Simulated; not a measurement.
## InSb under a change: biaxial strain −4.25 %, plane normal [001]

Start from InSb in the rock salt structure (space group Fm-3m, No. 225; a = 6.0878 Å). Axes: x, y, z lie along the cube axes.

One thing is altered: compressive biaxial strain of 4.25 % in the plane normal to [001], as in epitaxy on a mismatched substrate; the out-of-plane cell vector and the atoms relax.

Method: r2SCAN, PAW, 500 eV (no spin-orbit coupling). Settings: 13×13×13 k-points, 0.05 eV Fermi–Dirac smearing.

The volume per atom shrinks by 1.71 Å³ to 26.49 Å³ and the space group changes from Fm-3m (No. 225) to I4/mmm (No. 139). The shortest interatomic distance shrinks by 0.129 Å (3.044 Å → 2.915 Å) and the energy increases by 50 meV/atom. The pressure goes from zero to 4.7 GPa and the band gap remains zero. The out-of-plane strain comes out as +2.46 % (rough).

Final structure (turned so that z lies along the plane normal):

```xyz
2
Lattice="4.1217 0.0000 0.0000 0.0000 4.1217 0.0000 2.0609 -2.0609 3.1189" Properties=species:S:1:pos:R:3 pbc="T T T"
Sb     0.0000     0.0000     0.0000
In     2.0609     2.0609     0.0000
```

Values marked rough: for a metal this mesh leaves anisotropic stresses uncertain by several tenths of a GPa. Each relaxation kept the symmetry of its starting cell; stability was not tested. At ambient pressure real InSb has the zinc blende structure and is a semiconductor; the rock salt cell at zero pressure is a hypothetical starting point.
